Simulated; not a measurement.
## LaOF (P4/nmm, No. 129, 6 atoms in the cell; start mp-7100): band gap by level of theory

No measured value is used here.

| level (code) | value (eV) |
|---|---|
| LDA | 4.52 |
| PBEsol | 4.61 |
| PBEsol+SOC | 4.61 (indirect) |
| r²SCAN | 5.11 |
| r²SCAN+SOC | 5.11 (indirect) |
| dielectric-dependent PBEsol hybrid | 7.32 |
| HSE06 | 6.43 |
| PBE0 | 7.19 |
| r²SCAN0 | 7.39 |

Computed values are for a static lattice. Spin–orbit coupling is included only where a level's name says +SOC; with heavier elements it mostly lowers gaps and can invert bands.  Values are at the PBEsol cell. Cutoffs and k meshes differ between the levels. The program's density-functional and Hartree–Fock values are scalar-relativistic unless marked +SOC, with PAW data made under PBE.

A start named mp-… is a Materials Project structure, which need not be a measured phase.

The program is a first-principles code.
